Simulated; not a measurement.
Take AlAs in the zinc blende structure (space group F-43m, No. 216; a = 5.728 Å) as the base.

One thing is altered: 0.329 electrons added to each cell, a density of 7.0×10^21 cm⁻³, with a uniform compensating background at fixed cell and a 300 K Fermi–Dirac width.

The values are results of Kohn–Sham DFT with the PBE functional, run with PAW and 420 eV plane waves, spin-orbit coupling left out, not measurements.

Base, band edges from the VBM (valence, conduction): X -2.09, 1.50; W -2.70, 4.32; L -0.80, 2.02; Γ 0.00, 1.78; K -1.73, 2.26; U -1.73, 2.26 eV.

Q: Give the band edges at the high-symmetry points of the new zone, measured from its valence-band maximum.

A: 
| point | valence edge (eV) | conduction edge (eV) |
|---|---|---|
| Γ | 0.00 | 1.72 |
| X | -2.10 | 1.38 |
| U | -1.74 | 2.17 |
| K | -1.74 | 2.17 |
| L | -0.80 | 1.97 |
| W | -2.73 | 4.20 |

The valence and conduction bands are 1.38 eV apart, indirect, Γ → X. The doped cell is metallic: the added electrons put the Fermi level 1.00 eV above the conduction-band minimum.

Carriers are added with a uniform compensating background; total energy and stress of such cells depend on the potential's zero and are not compared; many-body gap narrowing is missing at this level. No phonon test of stability was made.
